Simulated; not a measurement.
Al4C3 (R-3m, No. 166) was calculated with PBEsol (plane waves, PAW).

Settings: plane-wave cutoff 500 eV, 14×14×14 k mesh, Fermi–Dirac smearing 0.05 eV, scalar-relativistic PAW data made under PBE.

Cell (relaxed at this level):

```cif
data_C9Al12
_chemical_formula_sum 'Al12 C9'
_space_group_name_H-M_alt 'R-3m :H'
_space_group_IT_number 166
_space_group_name_Hall '-R 3 2"'
_cell_length_a 3.33821
_cell_length_b 3.33821
_cell_length_c 24.97980
_cell_angle_alpha 90.000
_cell_angle_beta 90.000
_cell_angle_gamma 120.000
loop_
_atom_site_label
_atom_site_type_symbol
_atom_site_symmetry_multiplicity
_atom_site_Wyckoff_symbol
_atom_site_fract_x
_atom_site_fract_y
_atom_site_fract_z
_atom_site_occupancy
Al1 Al 6 c 0.00000 0.00000 0.12993 1
Al2 Al 6 c 0.00000 0.00000 0.29347 1
C1 C 6 c 0.00000 0.00000 0.21665 1
C2 C 3 a 0.00000 0.00000 0.00000 1
```
(The calculation used a cell of 7 atoms; values per cell refer to that cell.)

Question: Estimate the band gap that the calculation returns.

Answer: 
- band gap: 1.25 eV (on the SCF k mesh)
